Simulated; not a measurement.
Output of an unnamed-code run (abridged):

```
WARN dft: RAYON_NUM_THREADS=1 ignored (pool sized by the plan → 1); use --threads N
Pseudopotentials: kind: paw
Pseudopotential: B, paw, valence charge 3
Pseudopotential: As, paw, valence charge 15
Crystal: 2 atoms, lattice volume = 27.059 Å³
Basis set: ecut = 420 eV, 531 PW (Γ), exchange–correlation on 48×48×48 points (8 copies of the dense FFT grid, shifted against one another)
Bands: 13, of which v1, the nominal top of the filled ones, is band 9 counted from 1 (8 counted from 0)
Symmetry: 6 space group operations
Space group: R3m (ITA 160), of the structure as read, at distance tolerance 3.0e-5 Å
k-points: 85 of 729 (time reversal used)
Initial density: superposition of atomic densities (neutral atoms: chi_scale 0, normalization atom), corrected by the library's trained network
Initial wavefunctions: pseudopotential atomic-orbital guess
Eigensolver: davidson
Functional: x = pbe(κ = 0.804, μ = 0.2195149727645171), c = pbe(β = 0.06672455060314922)
SCF iter   1: F=—  HF=-5012.073326 eV  |F-HF|=—  |Δ(HF+E_count)|=         —  Δρ=8.46e-4  dr2=1.18e-4  ethr=1.77e-3  ⟨swp⟩=6.0  Hψ=6107  notcnv=0
all-band conjugate gradients solve this SCF's bands
preconditioner: auto → none
SCF iter   2: F=—  HF=-5012.073435 eV  |F-HF|=—  |Δ(HF+E_count)|=   1.08e-4  Δρ=4.73e-4  dr2=3.55e-5  ethr=6.57e-7  ⟨swp⟩=3.0  Hψ=2957  notcnv=0
SCF iter   3: F=—  HF=-5012.073463 eV  |F-HF|=—  |Δ(HF+E_count)|=   2.80e-5  Δρ=2.49e-4  dr2=6.14e-6  ethr=1.97e-7  ⟨swp⟩=2.0  Hψ=1846  notcnv=0
SCF iter   4: F=—  HF=-5012.073483 eV  |F-HF|=—  |Δ(HF+E_count)|=   2.06e-5  Δρ=6.43e-5  dr2=7.08e-7  ethr=3.41e-8  ⟨swp⟩=2.0  Hψ=1449  notcnv=0
SCF iter   5: F=—  HF=-5012.073485 eV  |F-HF|=—  |Δ(HF+E_count)|=   1.32e-6  Δρ=2.16e-5  dr2=1.15e-7  ethr=3.93e-9  ⟨swp⟩=2.0  Hψ=1445  notcnv=0
SCF iter   6: F=-5012.073485 eV  HF=-5012.073485 eV  |F-HF|=3.16e-9  |Δ(HF+E_count)|=   1.15e-9  Δρ=4.33e-6  dr2=3.72e-9  ethr=5.56e-10  ⟨swp⟩=4.0  Hψ=3361  notcnv=0
SCF 1 converged in 6 iterations: F = -5012.073485 eV  dr2 = 3.72e-9
SCF converged after 6 iterations
Free energy (F): -5012.073485 eV
Harris-Foulkes:  -5012.073485 eV  (|F-HF|=3.16e-9)
Internal energy: -5012.073485 eV  (E = F + TS)
E sigma→0 (E₀):  -5012.073485 eV
Fermi energy:    11.935290 eV
--- Per-component energies (eV) ---
  E_band       = -208.606349
  E_kinetic    = 152.420922
  E_local      = -1687.863460  (includes V_loc(G=0)·N_el)
  E_nonlocal   = -657.773892
  E_hartree    = 937.741778
  E_xc         = -111.551153
  E_vxc        = -117.820479  (∫ρ·V_xc dr)
  E_paw        = -1915.300931  (= ΣΔE_a)
  E_vpaw       = 226.948923  (= ΣTr[D̂ρ^β])
  E_aug_tail   = 0.000007  (compensation charges beyond the density's cutoff)
  E_ewald      = -1729.746756
  E_smearing   = -0.000000  (= −TS)
  E_closure    = 0.000000  (closes the sum)
  Σ components = -5012.073485   (vs F -5012.073485, Δ=0.00e0)
--- Forces (eV/Å), atoms counted from 1 ---
  atom   1  B     -0.52636696    -0.52636696    -0.52636696
  atom   2  As     0.52635449     0.52635449     0.52635449
  max |Σ_I F_I| component: 1.25e-5 eV/Å
--- Stress (GPa, compression-positive) ---
        3.980050       1.439040       1.439040
        1.439040       3.980050       1.439040
        1.439040       1.439040       3.980050
  P = ⅓ Tr σ = 3.9801 GPa (39.801 kbar)
  The stress holds the Pulay correction. Without it, at fixed plane waves, as pw.x and ABINIT print it: P = 3.8777 GPa
--- Band table (eV; the first three rows and the last of 85) ---
  k-point 0: bands = ["-24.5841", "-24.5833", "-24.5833", "-24.5604", "-24.5604", "-4.2316", "10.8358", "11.4474", "11.4474", "14.3644", "14.3644", "14.8510", "16.0021"]
  k-point 1: bands = ["-24.5833", "-24.5828", "-24.5823", "-24.5605", "-24.5603", "-4.0282", "9.6450", "10.6110", "11.0717", "14.5877", "14.8270", "15.2927", "17.0362"]
  k-point 2: bands = ["-24.5821", "-24.5809", "-24.5800", "-24.5603", "-24.5598", "-3.4316", "6.9858", "9.9869", "10.4245", "14.3705", "15.5260", "16.0460", "18.8136"]
  k-point 84: bands = ["-24.5801", "-24.5776", "-24.5767", "-24.5576", "-24.5571", "-1.1369", "2.3957", "8.3080", "9.1933", "14.6675", "16.1893", "16.7321", "20.5732"]
```

The structure:

```
CELL_PARAMETERS angstrom
      0.00000     2.38283     2.38283
      2.38283     0.00000     2.38283
      2.38283     2.38283     0.00000
ATOMIC_POSITIONS crystal
  B  0.00606 0.00606 0.00606
  As 0.25000 0.25000 0.25000
```

What input produced this log?

Other spellings and defaults could give the same log, and not every line can be read from it. The input that was run (DFT, PBE, plane waves, default PAW files):

Unnamed-code input:
```yaml
crystal:
  lattice:
    - [0.00000000, 2.38283000, 2.38283000]
    - [2.38283000, 0.00000000, 2.38283000]
    - [2.38283000, 2.38283000, 0.00000000]
  atoms:
    - { symbol: B, position: [0.00605700, 0.00605700, 0.00605700] }
    - { symbol: As, position: [0.25000000, 0.25000000, 0.25000000] }
basis:
  ecutwfc: 420.0
kpoints:
  mp_grid:
    grid: [9, 9, 9]
hamiltonian:
  xc: pbe
  pseudopotentials:
    kind: paw
scf:
  occupations:
    method: fermi_dirac
    width: 0.02
output:
  forces: true
  eigenvalues: true
  stress: true
```

The starting cell has typed, rounded lattice constants, without a prior relaxation at this level. Its lattice was rescaled by up to half a per cent. One atom was moved a little off its site on purpose. With a pressure of about 4 GPa the cell is away from its equilibrium volume at this level. The unnamed code's pressure includes its estimate of the finite-basis (Pulay) stress.

The unnamed code is an electronic-structure program.
